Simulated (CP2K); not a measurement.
Band structure of Li (P6_3/mmc, 4 atoms in the cell).

```yaml
crystal:
  lattice:
    - [3.08597, 0.00000, 0.00000]
    - [-1.54299, 2.67253, 0.00000]
    - [0.00000, 0.00000, 10.38989]
  atoms:
    - { symbol: Li, position: [0.00000, 0.00000, 0.00000] }
    - { symbol: Li, position: [0.00000, 0.00000, 0.50000] }
    - { symbol: Li, position: [0.33333, 0.66667, 0.25000] }
    - { symbol: Li, position: [0.66667, 0.33333, 0.75000] }
```

Computed with PBE, GPW, DZVP-MOLOPT-SR-GTH basis, GTH-PBE potentials (GTH_POTENTIALS) (CP2K 2026.2).

Settings: CUTOFF = 400 Ry; REL_CUTOFF = 50 Ry; SMEAR/METHOD = FERMI_DIRAC; ELECTRONIC_TEMPERATURE = 1160.45 K; KPOINTS/SCHEME = MONKHORST-PACK 16 16 5; GAMMA_CENTERED = T; XC_FUNCTIONAL = PBE; Li/BASIS_SET = DZVP-MOLOPT-SR-GTH-q3; Li/POTENTIAL = GTH-PBE-q3; METHOD = GPW; EPS_DEFAULT = 1e-11; EXTRAPOLATION = USE_GUESS; NGRIDS = 4; SCF_GUESS = ATOMIC.

The starting cell comes from a database of computed structures (which also holds hypothetical and non-ambient phases and stackings), without a prior relaxation at this level. Its lattice was rescaled by a random factor within 2.5 % of one. Values carry the incompleteness of an atom-centred basis.

Levels in eV from the Fermi level, bands 1 to 6:
| point | 1 | 2 | 3 | 4 | 5 | 6 |
|---|---|---|---|---|---|---|
| Γ | -46.54 | -46.54 | -46.53 | -46.53 | -3.52 | -2.45 |
| M | -46.53 | -46.52 | -46.52 | -46.52 | 0.06 | 0.57 |
| K | -46.52 | -46.52 | -46.52 | -46.52 | 1.91 | 1.91 |
| A | -46.54 | -46.54 | -46.53 | -46.53 | -3.25 | -3.25 |
| L | -46.53 | -46.53 | -46.52 | -46.52 | 0.24 | 0.24 |
| H | -46.52 | -46.52 | -46.52 | -46.52 | 1.93 | 1.93 |

Bands cross the Fermi level along this path, so the cell is metallic at this level.

Higher empty bands are left out: an atom-centred basis made for the valence describes them poorly.
